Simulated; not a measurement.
Input:

```yaml
crystal:
  lattice:
    - [0.12426, 3.15334, 3.15334]
    - [3.15334, 0.12426, 3.15334]
    - [3.15334, 3.15334, 0.12426]
  atoms:
    - { symbol: Ga, position: [0.00240, 0.00240, 0.00240] }
    - { symbol: Sb, position: [0.24760, 0.24760, 0.24760] }
```

These are PBE with spin-orbit coupling, rigid bands (plane waves, PAW) values and carry that method's errors. Condition of this run: uniaxial stress along [111] of -4.5 GPa (compression positive) (the target of the relaxation). Geometry: cell and atoms relaxed with PBEsol, then loaded as said.

Problem. Is this a good metal at this level?

Solution. No. No gap is resolved, and few carriers conduct, as in a semimetal or a zero-gap semiconductor. N(E_F) = 0.056 states/eV a cell at 300 K and the Drude plasma energy along the best axis is 0.65 eV, several times under that of a simple or noble metal.
